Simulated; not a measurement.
Worked calculations on one periodic cell of amorphous gallium oxide (Ga$_{20}$O$_{30}$): Ga20O30, 50 atoms, volume 667.2 Å³, made by a melt-quench on the CHGNet potential and relaxed with DFT. These are PBE, scalar-relativistic without spin-orbit coupling (plane waves to 420 eV, PAW) values and carry that method's errors. Sampling: a 2×2×2 Γ-centred mesh; Fermi-Dirac width 0.02 eV; no spin polarisation. The cell is small and was quenched far faster than a real film, so it is one sample of the glass.

**Question.** What are its mass density and number density?

**Answer.** Mass: 20 × 69.723 + 30 × 15.999 = 1874.4 u. With 1 u/Å³ = 1.66054 g/cm³ the density is 1874.4 × 1.66054 / 667.2 = 4.66 g/cm³; the number density is 50 / 667.2 = 0.0749 atoms/Å³.

Total energies at the same level (extrapolated to zero smearing): the glass cell -92694.547 eV at 0.0 GPa; beta Ga2O3, relaxed, -18540.1190 eV for 10 atoms.

**Question.** How much energy would crystallisation to that phase release at 0 K?

**Answer.** Per atom: -92694.547/50 − (-18540.1190/10) = -1853.8909 − (-1854.0119) = +0.121 eV. A formula unit has 5 atoms, so this is 0.605 eV, or 58 kJ/mol (1 eV = 96.485 kJ/mol). Slower cooling tends to lower it.

**Question.** Count formal charges (Ga +3, O -2). What does the count lead one to expect at the Fermi level, and what does the calculation give?

**Answer.** 20 × (+3) + 30 × (-2) = 0. The charges balance, so the anion-derived valence states can be full and a gap can open. The calculation finds a gap of 1.61 eV between the highest filled and lowest empty level on this mesh. The cell has 0 cation-cation bonds.

Four energies for an added electron at PBE on one k-point at (1/4, 1/4, 1/4) (charged cells in a uniform background, spin-polarised): neutral at the neutral geometry -92694.574 eV; charged at the neutral geometry -92686.730 eV; charged and relaxed -92686.758 eV; neutral at the charged geometry -92694.533 eV.

**Question.** Find the two relaxation energies and their sum, the reorganisation energy.

**Answer.** On charging: -92686.730 − (-92686.758) = 0.03 eV. On discharging: -92694.533 − (-92694.574) = 0.04 eV. The sum is 0.07 eV. Each difference is between equal charges, so the background's constant drops out. The carrier's level spreads over 42 atoms' worth; the sum and the spread are to be read together: a spread-out carrier moves atoms little.

Four energies for a hole at PBE on one k-point at (1/4, 1/4, 1/4) (charged cells in a uniform background, spin-polarised): neutral at the neutral geometry -92694.574 eV; charged at the neutral geometry -92699.663 eV; charged and relaxed -92699.828 eV; neutral at the charged geometry -92693.972 eV.

**Question.** Find the two relaxation energies and their sum, the reorganisation energy.

**Answer.** On charging: -92699.663 − (-92699.828) = 0.16 eV. On discharging: -92693.972 − (-92694.574) = 0.60 eV. The sum is 0.77 eV. Each difference is between equal charges, so the background's constant drops out. No image-charge correction is made, though, and a hole that localises in so small a cell changes its interaction with its periodic images, so the relaxation energy on charging is rough. The carrier's level spreads over 3 atoms' worth; a large sum goes with a carrier that has localised and pulled its neighbours along.

The cell was scaled and its atoms relaxed again at each volume (one k-point at (1/4, 1/4, 1/4)): 647.2 Å³, 2.37 GPa; 667.2 Å³, -0.01 GPa; 687.2 Å³, -2.23 GPa.

**Question.** Estimate the bulk modulus over this range from B = −dP/d ln V.

**Answer.** Between the ends: −(-2.23 − 2.37) / ln(687.2/647.2) = 77 GPa, a mean over the range at 0 K with the atoms relaxed.
